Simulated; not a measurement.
The parent structure is Cs$_{2}$AgBiBr$_{6}$ (space group Fm-3m, No. 225; a = 11.187 Å). Axes: x, y, z lie along the cube axes.

Method: DFT with PBEsol, PAW potentials and a 420 eV plane-wave cutoff, without spin-orbit coupling.

It is then changed as follows: the cell is compressed by 2.25 % along z with no lateral relaxation, atoms relaxed at fixed cell.

Q: Predict the stress tensor and what it implies for the stiffness.

A: Stress of the strained cell less that of the base (GPa, compression positive):
```
   0.41    0.00    0.00
   0.00    0.41    0.00
   0.00    0.00    1.22
```

Then −Δσ_ii/ε with ε = -0.0225 gives secant stiffness values (nonlinear terms included at this strain): C33 ≈ 54 GPa, C13 ≈ 18 GPa and C23 ≈ 18 GPa.

No phonon test of stability was made.
